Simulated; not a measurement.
A periodic model of amorphous Si$_{30}$N$_{40}$B:

```yaml
crystal:
  lattice:
    - [9.37739, 0.00000, 0.00000]
    - [0.00000, 9.37739, 0.00000]
    - [0.00000, 0.00000, 9.37739]
  atoms:
    - { symbol: Si, position: [0.03089, 0.18132, 0.76356] }
    - { symbol: Si, position: [0.31330, 0.90127, 0.41001] }
    - { symbol: Si, position: [0.06278, 0.71241, 0.36517] }
    - { symbol: Si, position: [0.66015, 0.51893, 0.06270] }
    - { symbol: Si, position: [0.40446, 0.49832, 0.83907] }
    - { symbol: Si, position: [0.68078, 0.70612, 0.84447] }
    - { symbol: Si, position: [0.96479, 0.66231, 0.05133] }
    - { symbol: Si, position: [0.86290, 0.44784, 0.84763] }
    - { symbol: Si, position: [0.73417, 0.04773, 0.31329] }
    - { symbol: Si, position: [0.30564, 0.31767, 0.57512] }
    - { symbol: Si, position: [0.82477, 0.54196, 0.32401] }
    - { symbol: Si, position: [0.57474, 0.73159, 0.32808] }
    - { symbol: Si, position: [0.01283, 0.17937, 0.12136] }
    - { symbol: Si, position: [0.70857, 0.21757, 0.09508] }
    - { symbol: Si, position: [0.81765, 0.69486, 0.57717] }
    - { symbol: Si, position: [0.28467, 0.18528, 0.25337] }
    - { symbol: Si, position: [0.14602, 0.37632, 0.99592] }
    - { symbol: Si, position: [0.29499, 0.63423, 0.55480] }
    - { symbol: Si, position: [0.18560, 0.90073, 0.13584] }
    - { symbol: Si, position: [0.16456, 0.68685, 0.87248] }
    - { symbol: Si, position: [0.10983, 0.41742, 0.35397] }
    - { symbol: Si, position: [0.54993, 0.00999, 0.86870] }
    - { symbol: Si, position: [0.79506, 0.98059, 0.66564] }
    - { symbol: Si, position: [0.45171, 0.73957, 0.02225] }
    - { symbol: Si, position: [0.08319, 0.87504, 0.62566] }
    - { symbol: Si, position: [0.31352, 0.08506, 0.67790] }
    - { symbol: Si, position: [0.48829, 0.99638, 0.17992] }
    - { symbol: Si, position: [0.36850, 0.18172, 0.99786] }
    - { symbol: Si, position: [0.61969, 0.17083, 0.58155] }
    - { symbol: Si, position: [0.83921, 0.39059, 0.57655] }
    - { symbol: N, position: [0.75370, 0.36239, 0.98623] }
    - { symbol: N, position: [0.57156, 0.83395, 0.91219] }
    - { symbol: N, position: [0.05250, 0.22140, 0.94425] }
    - { symbol: N, position: [0.80074, 0.63330, 0.97391] }
    - { symbol: N, position: [0.96691, 0.78532, 0.50688] }
    - { symbol: N, position: [0.37394, 0.05568, 0.84575] }
    - { symbol: N, position: [0.56120, 0.11059, 0.03027] }
    - { symbol: N, position: [0.38796, 0.04537, 0.32554] }
    - { symbol: N, position: [0.08679, 0.35559, 0.17371] }
    - { symbol: N, position: [0.23382, 0.96212, 0.56395] }
    - { symbol: N, position: [0.62984, 0.90223, 0.25880] }
    - { symbol: N, position: [0.14146, 0.07355, 0.18311] }
    - { symbol: N, position: [0.90122, 0.30209, 0.72377] }
    - { symbol: N, position: [0.82517, 0.54285, 0.68283] }
    - { symbol: N, position: [0.74464, 0.04727, 0.49744] }
    - { symbol: N, position: [0.57586, 0.55035, 0.87854] }
    - { symbol: N, position: [0.18968, 0.22200, 0.68506] }
    - { symbol: N, position: [0.97677, 0.00464, 0.71230] }
    - { symbol: N, position: [0.43950, 0.18932, 0.59003] }
    - { symbol: N, position: [0.17497, 0.57731, 0.42410] }
    - { symbol: N, position: [0.04805, 0.52817, 0.92623] }
    - { symbol: N, position: [0.17646, 0.72677, 0.69544] }
    - { symbol: N, position: [0.17568, 0.83270, 0.30353] }
    - { symbol: N, position: [0.32713, 0.35836, 0.93899] }
    - { symbol: N, position: [0.35458, 0.48595, 0.65173] }
    - { symbol: N, position: [0.08565, 0.79613, 0.00723] }
    - { symbol: N, position: [0.66480, 0.08492, 0.74579] }
    - { symbol: N, position: [0.32637, 0.63976, 0.92926] }
    - { symbol: N, position: [0.93514, 0.42923, 0.42391] }
    - { symbol: N, position: [0.67968, 0.33055, 0.50298] }
    - { symbol: N, position: [0.75275, 0.80474, 0.70350] }
    - { symbol: N, position: [0.23764, 0.29992, 0.40453] }
    - { symbol: N, position: [0.70202, 0.44207, 0.24102] }
    - { symbol: N, position: [0.42238, 0.75170, 0.45325] }
    - { symbol: N, position: [0.71923, 0.65791, 0.42449] }
    - { symbol: N, position: [0.84859, 0.10838, 0.16118] }
    - { symbol: N, position: [0.95066, 0.64374, 0.23168] }
    - { symbol: N, position: [0.63032, 0.20042, 0.27008] }
    - { symbol: N, position: [0.54436, 0.64474, 0.15569] }
    - { symbol: N, position: [0.36564, 0.88175, 0.09669] }
    - { symbol: B, position: [0.66293, 0.32953, 0.34420] }
```

Methods: PBE, scalar-relativistic without spin-orbit coupling; r2SCAN, scalar-relativistic without spin-orbit coupling; HSE06, scalar-relativistic without spin-orbit coupling. Neutral PBE cell, which sets geometry, pressure and energy: sampling: a 2×2×2 Γ-centred mesh; Fermi-Dirac width 0.02 eV; collinear spin, started from a total moment of 1 μB. The usual formal charges leave 3 electrons over, so the level spacing at the Fermi energy parts defect or band states and needn't be the band gap. In the spin-polarised cell the level spacing at the Fermi energy can part levels of unlike spin. Exact exchange is cut at the faces of this 9 Å cell, which leaves hybrid gaps a finite-size error.

Preparation: random packing, a CHGNet melt and quench, and a DFT relaxation. N atoms were pushed apart under 1.9 Å during the dynamics, to hinder bonds among them. The hot cell started wider than the set density and was brought back towards it in steps. It is the lowest in DFT energy of 2 quenches. It is a model cell: composition and starting density were chosen by hand, and all elements were melted together. No dispersion term was used. Its density started from a set value of 2.93 and ended at 2.85 g/cm³. Cooling (nominally 380 K/ps over its main leg) ran many orders faster than in experiment, which tends to leave more defects and strain. A cell of this size samples the disorder only roughly. The volume was free in the relaxation, at fixed shape.

Problem. Give the pressure, the energy against reference phases and the spacing of the highest filled and lowest empty levels.

Solution. 
- Pressure on a 2×2×2 Γ-centred mesh: 0.08 GPa
- Largest force and stress component on that mesh (the relaxation ran on the zone centre alone): 0.13 eV/Å and 4.3 GPa
- Energy relative to beta Si3N4 + bulk hexagonal BN (AA') + silicon (lowest mix at this level among the phases computed, not always the ambient ones): 0.330 eV/atom
- Level spacing at the Fermi energy on a 2×2×2 Γ-centred mesh (PBE): 0.27 eV
- Level spacing at the Fermi energy at the zone centre (PBE): 0.41 eV
- Level spacing at the Fermi energy at the zone centre (r2SCAN): 0.71 eV
- Level spacing at the Fermi energy at the zone centre (HSE06): 1.21 eV
- Distance between the nearest levels spread over more than a fifth of the atoms or a third of the atoms of their main element (six at least) (PBE, zone centre): 2.90 eV
- Net moment: 1.00 μB

Problem. At PBE and the zone centre, how localised are the states just below and above the Fermi level (participation number: the atoms over which a state spreads)?

Solution. The highest filled state is spread over 8.5 atoms' worth, largest on Si16, with weights by element (charge in smoothed Voronoi cells) Si 0.62, N 0.38, B 0.00. The lowest empty state is spread over 41.1 atoms' worth, largest on Si18, with weights by element (charge in smoothed Voronoi cells) N 0.50, Si 0.50, B 0.00.

At PBE the levels at the filled edge of the gap are localised (band-tail or defect states), and the nearest spread-out levels lie 2.9 eV apart at the zone centre. The level spacing at the Fermi energy falls from 0.41 eV at the zone centre to 0.27 eV on the 2×2×2 mesh, so it is a value of this cell and mesh.

Neighbours within Si-Si 2.60 Å, Si-N 2.24 Å, Si-B 2.28 Å, N-N 1.70 Å, N-B 1.86 Å, B-B 1.97 Å count as bonded. Two cations that share two anions don't count as bonded, nor two that share one unless they lie closer than Si-Si 2.38 Å, Si-B 2.09 Å, B-B 1.80 Å.
